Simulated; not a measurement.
A self-consistent single point of MgH₂ (P4_2/mnm, 6 atoms in the cell) with the unnamed code.

Method of the run: PBE, PAW files (plane waves; the unnamed code).

The change in words: lattice scaled by 0.98. Reference geometry:
```yaml
crystal:
  lattice:
    - [4.53220, 0.00000, 0.00000]
    - [0.00000, 4.53220, 0.00000]
    - [0.00000, 0.00000, 3.02965]
  atoms:
    - { symbol: Mg, position: [0.50000, 0.50000, 0.50000] }
    - { symbol: Mg, position: [0.00000, 0.00000, 0.00000] }
    - { symbol: H, position: [0.69557, 0.69557, 0.00000] }
    - { symbol: H, position: [0.30443, 0.30443, 0.00000] }
    - { symbol: H, position: [0.80443, 0.19557, 0.50000] }
    - { symbol: H, position: [0.19557, 0.80443, 0.50000] }
```

Reference input (self-consistent single point, DFT, PBE, plane waves, PAW files): basis.ecutwfc = 420 eV; kpoints.mp_grid.grid = 6 6 9; hamiltonian.xc = pbe; hamiltonian.pseudopotentials = {kind: paw} (the program's default PAW files); scf.occupations.method = fixed. This run's input differs from it in these lines:

```diff
@@ -2,5 +2,5 @@
   lattice:
-    - [4.532201, 0.000000, 0.000000]
-    - [0.000000, 4.532201, 0.000000]
-    - [0.000000, 0.000000, 3.029647]
+    - [4.441557, 0.000000, 0.000000]
+    - [0.000000, 4.441557, 0.000000]
+    - [0.000000, 0.000000, 2.969054]
   atoms:
```

Log, with long lists cut:

```
SCF iter   1: F=—  HF=-3913.201866 eV  |F-HF|=—  |Δ(HF+E_count)|=         —  Δρ=8.15e-2  dr2=3.31e0  ethr=3.10e-3  ⟨swp⟩=4.9  Hψ=3843  notcnv=0  defer=173
all-band conjugate gradients solve this SCF's bands
preconditioner: auto → none
SCF iter   2: F=—  HF=-3912.254602 eV  |F-HF|=—  |Δ(HF+E_count)|=   9.47e-1  Δρ=2.68e-2  dr2=3.87e-1  ethr=3.10e-3  ⟨swp⟩=2.0  Hψ=1629  notcnv=0  defer=170
SCF iter   3: F=—  HF=-3912.159271 eV  |F-HF|=—  |Δ(HF+E_count)|=   9.53e-2  Δρ=2.43e-3  dr2=1.28e-3  ethr=1.61e-3  ⟨swp⟩=2.0  Hψ=1128  notcnv=0  defer=184
SCF iter   4: F=—  HF=-3912.161438 eV  |F-HF|=—  |Δ(HF+E_count)|=   2.17e-3  Δρ=3.65e-4  dr2=3.30e-5  ethr=5.33e-6  ⟨swp⟩=2.1  Hψ=1120  notcnv=0  defer=199
SCF iter   5: F=—  HF=-3912.161692 eV  |F-HF|=—  |Δ(HF+E_count)|=   2.55e-4  Δρ=1.81e-5  dr2=1.12e-7  ethr=1.38e-7  ⟨swp⟩=2.5  Hψ=1272  notcnv=0  defer=195
SCF iter   6: F=-3912.161692 eV  HF=-3912.161692 eV  |F-HF|=7.22e-10  |Δ(HF+E_count)|=   2.24e-7  Δρ=1.76e-6  dr2=9.47e-10  ethr=4.17e-10  ⟨swp⟩=10.6  Hψ=4926  notcnv=0
SCF 1 converged in 6 iterations: F = -3912.161692 eV  dr2 = 9.47e-10
Free energy (F): -3912.161692 eV
Internal energy: -3912.161692 eV  (E = F + TS)
E sigma→0 (E₀):  -3912.161692 eV
Fermi energy:    2.102951 eV
--- Forces (eV/Å), atoms counted from 1 ---
  atom   1  Mg     0.00000000     0.00000000     0.00000000
  atom   2  Mg     0.00000000    -0.00000000     0.00000000
  atom   3  H      0.01092250     0.01092250     0.00000000
  atom   4  H     -0.01092250    -0.01092250     0.00000000
  atom   5  H     -0.01092250     0.01092250     0.00000000
  atom   6  H      0.01092250    -0.01092250     0.00000000
--- Stress (GPa, compression-positive) ---
        2.406525       0.000000       0.000000
        0.000000       2.406525       0.000000
        0.000000       0.000000       3.177787
  P = ⅓ Tr σ = 2.6636 GPa (26.636 kbar)
  The stress holds the Pulay correction. Without it, at fixed plane waves, as pw.x and ABINIT print it: P = 2.5577 GPa
```

The run converged in 6 iterations. Against the reference run the free energy goes up by 3.6 meV/atom, the pressure goes from -0.64 to 2.66 GPa, the largest force goes from 0.004 to 0.015 eV/Å and the gap on the mesh goes from 3.872 to 3.993 eV.

The starting cell comes from a database of computed structures (which also holds hypothetical and non-ambient phases and stackings), without a prior relaxation at this level. Its lattice was rescaled by a random factor within 2.5 % of one. For this run, on top of that: lattice scaled by 0.98. The unnamed code's pressure includes its estimate of the finite-basis (Pulay) stress.

Keys are those of the unnamed code.
